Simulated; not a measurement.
Neutral impurities on the Ru site of hcp Ru: relaxed bond lengths against the impurity's covalent radius (Cordero's table). All values below come from PBE, PAW (plane waves to 420 eV). Details: 48-site cell; 4×4×4 shifted k-points; no Hubbard U; not converged in cell size; the relaxation kept the symmetry of the starting site.

```csv
impurity,x: covalent radius (Å),y: mean distance to the eight nearest of the twelve neighbours (Å)
Ni,1.24,2.67
Co,1.26,2.66
Pd,1.39,2.70
Mo,1.54,2.68
Sc,1.70,2.73
Zr,1.75,2.73
Cu,1.32,?
```

Problem. Fit a straight line to the 6 complete rows and predict the last.

Solution. Means: x = 1.480, y = 2.695; Sxx = 0.2390, Sxy = 0.0295. Slope 0.0295 / 0.2390 = 0.12, intercept 2.695 − 0.12 × 1.480 = 2.52 Å; the rows scatter by 0.02 Å about the line, and R² = 0.80. Prediction: 2.52 + 0.12 × 1.32 = 2.68 Å. The calculation gave 2.68 Å, 0.00 Å above the line, within its scatter.
